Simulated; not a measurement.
Consider this model of amorphous titania (Ti30O60).

```xyz
90
Lattice="10.5690 0.2580 -0.0180 0.2580 10.5861 0.0205 -0.0180 0.0205 10.8280" Properties=species:S:1:pos:R:3 pbc="T T T"
Ti    10.1758     6.2218     6.7079
Ti     7.3049     7.2919     3.1626
Ti     0.7485     0.0462     5.2283
Ti     6.1907    10.4869     6.9909
Ti     5.0712     2.8626     6.3092
Ti     5.3516     1.5732    10.8205
Ti     2.6249     4.6795     8.1686
Ti     4.0343     7.3240     6.3180
Ti     4.9004     8.2905     1.4398
Ti     2.4965     3.0073    10.7854
Ti     2.9822     0.1865     3.3768
Ti     1.4255     8.7752     8.2474
Ti     8.8024     6.4411     0.1551
Ti    10.7119     7.8731     3.5124
Ti     0.2353     0.9701     9.6332
Ti     8.1203     3.3815    10.2601
Ti     1.0222     4.3341     2.8156
Ti     4.6897     3.0770     2.8643
Ti     2.8491     1.3779     8.0616
Ti     7.9519     4.2960     2.6900
Ti     9.3000     9.4871     7.6078
Ti     6.8331     9.1700     9.8144
Ti     3.5181     6.2443     3.0282
Ti     0.4596     2.9994     5.8959
Ti     8.0135     1.4217     5.1088
Ti     7.6423     4.6573     5.7649
Ti     7.4153    10.6501     2.0481
Ti     6.9107     7.6158     6.3589
Ti     0.3650    10.3615     2.0274
Ti     1.5203     7.2129     0.6398
O      1.0065     4.6896     7.2109
O      0.7859     0.5800     0.4564
O      9.1374     7.7347     2.7952
O      9.8548     4.6355     2.9492
O      8.2863    10.7470     6.6576
O      5.6756     6.3448     6.1487
O      7.6867     0.3210     3.8224
O      7.8235     3.2091     4.4247
O      8.2780     6.3181     6.7190
O      6.6565     8.9019     2.1542
O      4.0334     2.6344     1.0503
O      7.7486     5.9905     1.6244
O      2.7747     4.6287    10.0195
O      4.2102     0.8721     6.9972
O      4.8218     3.6691     4.8112
O     10.7201     9.6847     3.9504
O      4.0524     1.5020     3.7291
O      8.4323     3.2722     1.1842
O     10.6018     6.9566     5.1446
O      7.4886     5.6754     4.1375
O      7.4196     8.2374     4.7632
O      3.9394     9.6818     2.0383
O      7.5297     8.6687     7.9149
O     10.6279     6.3979     0.3748
O      1.9427    10.5448     8.6763
O      9.2833     2.2581     9.4515
O      8.2087     8.0832    10.4286
O      1.3549     3.5556     4.4866
O      3.5570     6.0281     7.5896
O      1.2542     0.8246     3.1317
O      0.3394     9.6397     6.6307
O      3.2879     6.9675     4.7172
O      3.5492     3.2384     7.5190
O      1.7770     7.9237     9.8569
O      0.8807     8.5804     1.6932
O      1.4444     6.2517     2.7847
O      3.7581     1.5048     9.7570
O      3.3521     4.4847     2.8199
O     10.0148    10.1937     9.0519
O      6.1840     1.4170     5.7665
O      1.3390     3.3622     1.2779
O      9.9593     1.7585     5.1823
O      9.4392     4.2808     6.2004
O      8.4078     5.1421     9.7905
O      5.3386     8.8423     6.4909
O      1.4261     2.4252     9.2506
O      2.7345    10.0407     4.9791
O      6.3462     2.8186    10.0735
O      6.5688     3.7790     6.9352
O      5.2999     6.9467     2.7977
O     10.3796     7.7477     7.7968
O      6.1903    10.6924     8.7291
O      1.4968     1.5992     6.5454
O      5.3626     8.3656    10.4736
O      2.7420     8.3697     7.2155
O      5.9634     1.4251     1.9123
O      6.9534    10.6086     0.1331
O      3.3485     7.0848     1.2836
O      8.9721     0.2671     1.6110
O      6.1426     3.9758     2.4404
```

Method: PBE, scalar-relativistic without spin-orbit coupling (plane waves to 420 eV, PAW).

A CHGNet melt-quench gave the starting glass, which DFT then relaxed. O atoms were pushed apart under 1.9 Å during the dynamics, to hinder bonds among them. The hot cell started wider than the set density and was brought back towards it in steps. It is the lowest in DFT energy of 4 quenches. It is a model cell: composition and starting density were chosen by hand, and all elements were melted together. No dispersion term was used. A short ab initio anneal came between quench and relaxation. Its density started from a set value of 3.29 and ended at 3.29 g/cm³. The simulated quench (nominally 240 K/ps over its main leg) is rapid and tends to freeze in more defects than a deposited or slowly cooled glass has. A cell of this size samples the disorder only roughly. The volume was held where the preparation left it and the shape relaxed, at a PBE pressure of 1.9 GPa. Stress components on the final sampling reach 1.9 GPa.

Cut-offs for bonds: Ti-Ti 3.12 Å, Ti-O 2.50 Å, O-O 1.58 Å. Two cations that share two anions don't count as bonded, nor two that share one unless they lie closer than Ti-Ti 3.04 Å.

**Question.** Give the coordination numbers, mean bond lengths and angles.

**Answer.** 
```
Quantity                                                           Value
---------------------------------  -------------------------------------
Mean coordination of Ti by anions   5.10 (4 with 4, 19 with 5, 7 with 6)
Mean coordination of O             2.55 (29 with 2, 29 with 3, 2 with 4)
Mean Ti-O bond                     1.934 Å (spread 0.141 Å, 153 counted)
Bond angle at Ti                               mean 105.5°, spread 25.7°
Bond angle at O                                mean 121.0°, spread 21.1°
```

**Question.** List the pairs of like atoms that count as bonded by the rules above.

**Answer.** There are none by these rules.
